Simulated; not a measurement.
**CsGeI3: element substitutions**

Take CsGeI$_{3}$ (space group R3m, No. 160; a = 8.447 Å, c = 10.844 Å (hexagonal axes)) as the base.

Each row replaces one element on all its sites; cell and atoms are relaxed. With La the atoms leave the base's perovskite-like arrangement, though the space group stays R3m: La ends with one Ge at 2.92 Å and three I at 3.07 Å as its nearest neighbours.

Calculations: r2SCAN, no spin-orbit coupling.

```tsv
case	band gap	lattice parameter a	c/a ratio
base	1.16 eV	8.447 Å	1.284
I → Cl	2.38 eV	7.696 Å	1.232
Cs → La	…	…	…
Ge → Si	0.73 eV	8.355 Å	1.292
```

Problem. Complete the table.

Solution. 
- Cs → La, band gap: zero
- Cs → La, lattice parameter a: 9.215 Å
- Cs → La, c/a ratio: 1.145

Spin-orbit coupling, missing from the scalar runs, can matter with I. No phonon test of stability was made. As relaxed here, LaGeI3 is a hypothetical phase, not in the database extracts checked. For CsGeCl3 and CsSiI3 in this form, whether it has been made was not checked. The base started in Cm and relaxed to R3m at this level. All final runs are without spin polarisation.
